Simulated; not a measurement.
Consider a periodic stack without vacuum, fluorite-type CoSi2 (0 0 1) on silicon (0 0 1), half a monolayer of Se at both interfaces (film strained to the substrate, faces as cut): substrate slab Si24, film Co8Si16Se2, surface cells [[-2, 0], [-1, -1]] and [[-2, 0], [-1, -1]], film strained by +2.1 and +2.1 %, faces Si/Si and Si/Co as cut (like faces can put a slab off its formula). Its start:

```yaml
crystal:
  lattice:
    - [7.73575, 0.00000, 0.03257]
    - [0.00000, 3.86787, 0.03390]
    - [-2.76377, 0.28210, 31.27870]
  atoms:
    - { symbol: Si, position: [0.53108, 0.01727, 0.06752] }
    - { symbol: Si, position: [0.03342, 0.03028, 0.06341] }
    - { symbol: Si, position: [0.27582, 0.04697, 0.02188] }
    - { symbol: Si, position: [0.76181, 0.02897, 0.02293] }
    - { symbol: Si, position: [0.81493, 0.51099, 0.15274] }
    - { symbol: Si, position: [0.31009, 0.51146, 0.15281] }
    - { symbol: Si, position: [0.54828, 0.51197, 0.11039] }
    - { symbol: Si, position: [0.04733, 0.52238, 0.10728] }
    - { symbol: Si, position: [0.59210, 0.99824, 0.23991] }
    - { symbol: Si, position: [0.09224, 0.99814, 0.24018] }
    - { symbol: Si, position: [0.32594, 0.00497, 0.19634] }
    - { symbol: Si, position: [0.82861, 0.00472, 0.19633] }
    - { symbol: Si, position: [0.87198, 0.48333, 0.32739] }
    - { symbol: Si, position: [0.37246, 0.48343, 0.32749] }
    - { symbol: Si, position: [0.60712, 0.49117, 0.28369] }
    - { symbol: Si, position: [0.10726, 0.49125, 0.28382] }
    - { symbol: Si, position: [0.65301, 0.96919, 0.41483] }
    - { symbol: Si, position: [0.15211, 0.96345, 0.41460] }
    - { symbol: Si, position: [0.38777, 0.97584, 0.37100] }
    - { symbol: Si, position: [0.88710, 0.97593, 0.37084] }
    - { symbol: Si, position: [0.93293, 0.44036, 0.50139] }
    - { symbol: Si, position: [0.43175, 0.43670, 0.50007] }
    - { symbol: Si, position: [0.66914, 0.46271, 0.45798] }
    - { symbol: Si, position: [0.16639, 0.45507, 0.45766] }
    - { symbol: Co, position: [0.73434, 0.75699, 0.74518] }
    - { symbol: Co, position: [0.21167, 0.75467, 0.74639] }
    - { symbol: Co, position: [0.94843, 0.26583, 0.65637] }
    - { symbol: Co, position: [0.44060, 0.28237, 0.66370] }
    - { symbol: Co, position: [0.85310, 0.73557, 0.87507] }
    - { symbol: Co, position: [0.36651, 0.73322, 0.91759] }
    - { symbol: Co, position: [0.01347, 0.24146, 0.83651] }
    - { symbol: Co, position: [0.49549, 0.24404, 0.82228] }
    - { symbol: Si, position: [0.45533, 0.76901, 0.70486] }
    - { symbol: Si, position: [0.96134, 0.76144, 0.70468] }
    - { symbol: Si, position: [0.71730, 0.26375, 0.70389] }
    - { symbol: Si, position: [0.20540, 0.26000, 0.70586] }
    - { symbol: Si, position: [0.67769, 0.27740, 0.62190] }
    - { symbol: Si, position: [0.19216, 0.29083, 0.62258] }
    - { symbol: Si, position: [0.48428, 0.78065, 0.62356] }
    - { symbol: Si, position: [0.92644, 0.77087, 0.62265] }
    - { symbol: Si, position: [0.54889, 0.73769, 0.86643] }
    - { symbol: Si, position: [0.12381, 0.73606, 0.87711] }
    - { symbol: Si, position: [0.74400, 0.23661, 0.86839] }
    - { symbol: Si, position: [0.30769, 0.23628, 0.87358] }
    - { symbol: Si, position: [0.74691, 0.24998, 0.78731] }
    - { symbol: Si, position: [0.22890, 0.24964, 0.78818] }
    - { symbol: Si, position: [0.48466, 0.74928, 0.78422] }
    - { symbol: Si, position: [0.98413, 0.74899, 0.79396] }
    - { symbol: Se, position: [0.22606, 0.82611, 0.56678] }
    - { symbol: Se, position: [0.44489, 0.22648, 0.95848] }
```

The start was prepared with a machine-learned potential, and the result is one local minimum, with the in-plane cell held and forces under 0.04 eV/Å; the film can end far from its bulk form.

Computed with PBE (plane waves to 420 eV, PAW). Spin–orbit coupling is left out; the runs are not spin-polarised; PBE gaps are too small against experiment. Its k-point mesh 4×7×1, Fermi–Dirac width 0.05 eV.

Problem. Predict the relaxed interface.

Solution. The interface area is 29.9 Å² and the period comes out as 29.07 Å. The gaps between the outermost planes at the two interfaces is 0.47 and 0.86 Å, the Se–Si contacts across the interfaces within 1.22 times the sum of covalent radii is 4, mean 2.44 Å and the Co–Si contacts across the interfaces within 1.22 times the sum of covalent radii is 2, mean 2.28 Å. The Si–Si contacts across the interfaces within 1.22 times the sum of covalent radii is 2, mean 2.51 Å and the estimate of the barrier is withheld, since the two interfaces are unlike. The slope of the mean potential energy in the substrate is -3.0 MV/cm × e.
